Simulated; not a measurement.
Substrate model: Si(111) 1x1 surface, 6 top atoms, 3 bilayers, bottom bilayer H-capped and fixed, every top atom capped by H; cell 11.5 x 6.6 Å; two neighbouring H replaced by OH; about 9 Å thick over its heavy atoms, 18 atoms held. Level of theory: PBE-D3(BJ) (plane waves to 420 eV, PAW). Sampling: 1x2x1 k points. The slab states were run without spin polarisation. No Hubbard U. A thicker slab, a larger cell or a denser mesh can move such energies by a tenth of an eV or more. Energies are static: no zero-point or thermal part. Relaxed states are local minima reached from one prepared geometry each.

One TiCl4 a cell is brought to Si(111):H with two OH. Relaxed result near the molecule:

```csv
atom,x (Å),y (Å),z (Å)
H(29),3.787,-0.084,10.978
H(44),7.740,0.148,11.039
H(45),9.732,3.241,11.018
O(46),5.226,3.463,11.202
H(47),4.237,3.491,11.295
Ti(a0),5.968,3.194,13.353
Cl(a1),4.081,4.274,13.807
Cl(a2),5.772,1.029,12.928
Cl(a3),6.707,3.020,15.420
Cl(a4),7.731,4.285,12.545
```

Q: What is the adsorption energy against the free TiCl4 and the slab before, and how much of it is dispersion?

A: -0.61 eV (negative: bound); the D3 term gives -0.66 eV of it. Bonds to the surface: O(46)-Ti(a0) 2.29 Å.
